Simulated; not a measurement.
# V_W+Re_W in bcc W

Calculation: PBE, PAW (plane waves to 420 eV). Cell and caveats: 54-site cell; 4×4×4 shifted k-points; start: the W site; W 2.76 Å away; no spin–orbit coupling; energies good to tenths of an eV; the relaxation kept the symmetry of the starting site; relaxed from one start, so a lower configuration may exist.

Neighbours after relaxation, in Å: of the emptied site: W 2.73, W 2.73, W 2.73, W 2.73, W 2.73, W 2.73, W 2.73, Re 2.76 (the shell may go on); of the Re atom: W 2.73, W 2.73, W 2.73, W 2.73, W 2.75, W 2.75, W 2.75.

Formation energies E_f are those of the neutral cell. Chemical conditions: host crystal and elements as references (Δμ(W) = 0.00 eV, Δμ(Re) = 0.00 eV; Re taken from its element, since no compound that bounds it was computed at this level; only phases computed here count, gases as isolated molecules at 0 K). Reference phases: Re: hcp Re, W: bcc W.

```
charge         moment (μB)  point group  largest move off a lattice site (Å)  E_f, host crystal and elements as references (eV)
------  ------------------  -----------  -----------------------------------  -------------------------------------------------
0       not spin-polarised          C3v                                 0.04                                               3.12
```

Point groups are those of the whole cell at tolerances of 0.03 and 0.1 Å ("near" where only the looser one holds); none is given for unsettled states.

All states together cost roughly 40 core-minutes.
